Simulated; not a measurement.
System: O vacancy in spinel MgAl2O4 (neutral cell). The step: a nearby O atom hops onto the vacant site; the atom moves 2.91 Å along (0.25, 0.25, -0.03) of the unit cell; the moving atom starts with neighbours 2 Al at 1.93, Al at 1.95; Mg at 1.96 Å and ends with 2 Al at 1.93, Al at 1.95; Mg at 1.96 Å. A PBE band (plane-wave PAW, the Γ point alone, 56 host sites, 66 SCF runs with any check of the saddle's order, static, no finite-size correction) gives a forward barrier of 2.63 eV. The check of the saddle point's order was inconclusive, and it lies on a symmetry element of the cell, where a band can be held. The charge state is imposed; whether it is stable for some Fermi level was not computed. Forms of the defect that were not tried may lie lower.

Single points at the band's start and saddle point can refine it. Rough cost of one point, in units of the band's mean SCF on the same machine:

```json
[
 {"Level": "PBE, a 2×2×2 k-point mesh shifted by half a step", "Cost of one point": "about 6"},
 {"Level": "r2SCAN at 500 eV, the Γ point alone", "Cost of one point": "about 3"}
]
```

Question: Which of these move the barrier by more than 0.1 eV, and how far does each move it?

Answer: PBE, a 2×2×2 k-point mesh shifted by half a step: +0.58 eV; r2SCAN at 500 eV, the Γ point alone: +0.38 eV. Each functional is compared with PBE at the same k-points.

The program is a quantum-chemistry and plane-wave code.
